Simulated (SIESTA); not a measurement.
## Convergence study of the SCF threshold for ZrO2 (I4mm, 3 atoms in the cell)

```
CELL_PARAMETERS angstrom
      0.00000     2.55773     2.55773
      2.55773     0.00000     2.55773
      2.55773     2.55773     0.00000
ATOMIC_POSITIONS crystal
  Zr 0.00977 0.00977 0.99023
  O  0.25000 0.25000 0.25000
  O  0.75000 0.75000 0.75000
```

Method of the run: GGA PBE, numerical atomic orbitals TZP, PseudoDojo PBE standard norm-conserving potentials (rewritten from UPF to PSML) (SIESTA 5.4.2).

Base settings: XC.functional = GGA; XC.authors = PBE; potentials = PseudoDojo PBE standard; PAO.BasisSize = TZP; PAO.EnergyShift = 0.005 Ry; MeshCutoff = 300 Ry; kgrid.MonkhorstPack = 4 4 4; OccupationFunction = FD; ElectronicTemperature = 0.01 eV; MaxSCFIterations = 150.

In this ladder: SCF.DM.Tolerance = default; SCF.DM.Converge = false; SCF.H.Converge = false; SCF.FreeE.Converge = true.

The mesh stays at the base's, so the ladder's end is converged at best in this setting alone.

Only quantities that move along the ladder and can be compared are tabulated.

The starting cell has typed, rounded lattice constants, without a prior relaxation at this level. Its lattice was rescaled by up to half a per cent. One atom was moved a little off its site on purpose. Values carry the incompleteness of an atom-centred basis.

```csv
SCF.FreeE.Tolerance,free energy less the last step's (meV/atom),pressure (GPa),largest difference of a force vector from the last step's (eV/Å),gap on the mesh (eV)
1.0E-01 eV,4.22,0.27,0.026,3.241
1.0E-02 eV,4.22,0.27,0.026,3.241
1.0E-03 eV,4.49,4.69,0.020,2.930
1.0E-04 eV,0.00,2.54,0.000,3.077
1.0E-05 eV,0.00,2.54,0.000,3.077
1.0E-06 eV,0.00,2.54,0.000,3.077
1.0E-07 eV,0.00,2.52,0.000,3.079
1.0E-08 eV,0.00,2.52,0.000,3.079
1.0E-10 eV,0.00,2.52,0.000,3.079
1.0E-12 eV,0.00,2.52,0.000,3.079
```

Coarsest SCF.FreeE.Tolerance that holds the gap on the mesh within 0.05 eV of the last step, with all finer ones: 1.0E-04 eV; the step before is off by 0.15 eV.

Coarsest SCF.FreeE.Tolerance that holds the forces within 0.01 eV/Å of the last step, with all finer ones: 1.0E-04 eV; the step before is off by 0.020 eV/Å.

Coarsest SCF.FreeE.Tolerance that holds the pressure within 0.05 GPa of the last step, with all finer ones: 1.0E-04 eV; the step before is off by 2.2 GPa.

Two neighbours can agree and both be off: 1.0E-01 eV and 1.0E-02 eV differ by 0.00 meV/atom in the free energy, yet lie about 4.2 meV/atom from the last step.
